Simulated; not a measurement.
**1T (CdI2-type) NiTe₂ (model structure)**

Level of theory: PBE-D4 (PAW).

Cell: relaxed at this level.

- interlayer binding energy = 57.8 meV/Å²
- layer repeat distance = 5.141 Å

Note: the relaxation could raise the start's symmetry but not lower it, so the cell can be a saddle point.

Spin–orbit coupling is not included.

The computed numbers hold no vibrational or temperature effects.

The result took roughly 2.3 core-minutes.

A model structure was made by putting elements into a prototype or built by hand; it is no filed structure, need not be a known phase, and can be a saddle point held by its symmetry.

The program is a code for electronic structure.
